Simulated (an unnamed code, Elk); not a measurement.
An Elk input for a self-consistent single point of CdAg (R-3m, 2 atoms in the cell) (DFT, LDA (PW92), all-electron FP-LAPW, Elk's shipped species files, APW+lo basis with extra local orbitals):

```
tasks
  0

xctype
  3

rgkmax
  8.0

gmaxvr
  14.0

nxlo
  2

lorbcnd
  .true.

rmtscf
  0.99

lmaxi
  3

stype
  3

swidth
  0.00183747

scale
  1.889726125

avec
    1.4455513531    0.8345897278    4.5770919517
   -1.4455513531    0.8345897278    4.5770919517
    0.0000000000   -1.6691786606    4.5770920966

sppath
  'species/'

atoms
  2   : nspecies
  'Cd.in'   : spfname
  1   : natoms; atposl, bfcmt below
  0.5000000000  0.5000000000  0.5000000000    0.0 0.0 0.0
  'Ag.in'   : spfname
  1   : natoms; atposl, bfcmt below
  0.0000000000  0.0000000000  0.0000000000    0.0 0.0 0.0

ngridk
  10 10 10
```

**Question.** Translate this input to the unnamed code.

**Answer.** This is the input that was run; spellings and numerical settings could be chosen otherwise.

Unnamed-code input:
```yaml
# CdAg
crystal:
  lattice:
    - [1.445551, 0.834590, 4.577092]
    - [-1.445551, 0.834590, 4.577092]
    - [0.000000, -1.669179, 4.577092]
  atoms:
    - { symbol: Cd, position: [0.500000, 0.500000, 0.500000] }
    - { symbol: Ag, position: [0.000000, 0.000000, 0.000000] }
kpoints:
  mp_grid: { grid: [10, 10, 10] }
hamiltonian:
  xc: lda
  pseudopotentials: { paw: { folder: ./paw }, kind: paw }
scf:
  occupations: { method: fermi_dirac, width: 0.05 }
output:
  forces: true
  eigenvalues: true
  stress: true
```

Basis, cutoffs, solver keys and any potentials are the target program's own. This input uses DFT, LDA (PW92), plane waves, PAW files made with PBE. LDA parametrisations can differ slightly between programs.

The starting cell comes from a database of computed structures (which also holds hypothetical and non-ambient phases and stackings), without a prior relaxation at this level. Its lattice was rescaled by a random factor within 2.5 % of one. For this run, on top of that: lattice scaled by 0.98.
